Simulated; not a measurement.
ZnTe under load (space group R3m), PBEsol with spin-orbit coupling, rigid bands run with an electronic-structure code. Condition of this run: uniaxial stress along [111] of 1 GPa (compression positive) (the target of the relaxation). Band gap 0.95 eV, N_c = 6.21e17 cm⁻³ and N_v = 5.75e18 cm⁻³ at 300 K, direction-averaged conductivity masses of 0.0882 mₑ (electrons) and 0.372 mₑ (holes). Take k_BT = 0.02585 eV.

Problem. Find the intrinsic carrier density and the intrinsic Fermi level.

Solution. n_i = √(N_c N_v) exp(−E_g/2k_BT) = 1.89e18 × exp(−18.37) = 2.0e10 cm⁻³. The level lies (k_BT/2) ln(N_v/N_c) = 29 meV from mid-gap (positive towards the conduction band). Each 0.1 eV added to the gap lowers n_i by a factor of 6.9.

Problem. What built-in voltage has an abrupt junction with N_A = 1e17 and N_D = 1e17 cm⁻³, all dopants ionised?

Solution. V_bi = E_g/e − (k_BT/e) ln(N_c N_v/(N_A N_D)) = 0.95 − 0.02585 × 5.88 = 0.80 V, for the computed gap.

Problem. What thermal injection velocity √(2k_BT/πm) limits a ballistic channel?

Solution. 1.81e7 cm/s for electrons and 8.82e6 cm/s for holes, a ratio of √(m_h/m_e) = 2.05, for dilute carriers and the averaged masses. Under this load holes are lighter along [111] than across it, so their true velocity depends on the channel's direction.

Rigid bands with the computed gap, which PBEsol puts far below the measured one: real ZnTe has a far lower n_i and a higher V_bi. Masses take one relaxation time for all states.
